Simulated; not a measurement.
Subject: the formation energy of Ge3N4 (Fd-3m) from the elements. Reaction: 3 Ge (diamond) + 2 N2 (gas) → Ge3N4 (Fd-3m). Negative: the products are lower in energy. The value is per atom of the solid.

Ge3N4 (Fd-3m), 14 atoms in the cell; this is a cell from a database of computed structures that this text hasn't matched to a measured one, k-point mesh 8×8×8 on the run's own vectors.
```xyz
14
Lattice="0.0000 4.1567 4.1567 4.1567 0.0000 4.1567 4.1567 4.1567 0.0000" Properties=species:S:1:pos:R:3 pbc="T T T"
Ge     5.1959     5.1959     5.1959
Ge     3.1175     5.1959     3.1175
Ge     5.1959     3.1175     3.1175
Ge     3.1175     3.1175     5.1959
Ge     0.0000     0.0000     0.0000
Ge     2.0784     2.0784     2.0784
N      5.1277     5.1277     3.1858
N      7.2060     7.2060     7.2060
N      5.1277     3.1858     5.1277
N      7.2060     5.2642     5.2642
N      3.1858     5.1277     5.1277
N      5.2642     7.2060     5.2642
N      3.1858     3.1858     3.1858
N      5.2642     5.2642     7.2060
```

Ge (diamond, Fd-3m), 2 atoms in the cell, k-point mesh 10×10×10 on the run's own vectors. Conventional cell: a = 5.762 Å, b = 5.762 Å, c = 5.762 Å, α = 90.00°, β = 90.00°, γ = 90.00°.

An isolated N2 molecule (singlet) in a box of 11 × 11 × 13 Å.

Computed with an electronic-structure code (plane waves, PAW), its PAW set soft_1, cutoff 420 eV. The structures are at rest with PBE; other levels are single points on them. HSE06 runs on coarser k-point meshes, mended by the PBE difference between the two meshes. Neutral cells; Fermi-Dirac smearing of at most 0.05 eV in the solids, energies taken to zero width. The lattices are those relaxed with PBE, so at other levels the solids can be strained, which adds to the spread. A dispersion term (D3(BJ), or D4 for r2SCAN) was computed beside these levels and is taken off wherever the name lacks it. No zero-point or thermal terms. The structures are the rest points that the relaxations reached, not proven lowest.

Problem. Predict the value from PBE.

Solution. 0.10 eV/atom, for 3 Ge (diamond) + 2 N2 (gas) → Ge3N4 (Fd-3m).

Problem. List the value at the remaining levels and say how far they part.

Solution. 
| Level | value (eV/atom) | less PBE |
|---|---|---|
| HSE06 | 0.04 | -0.06 |

The levels span 0.06 eV/atom, from HSE06 (0.04) to PBE (0.10).

The program is a quantum-chemistry and plane-wave code.
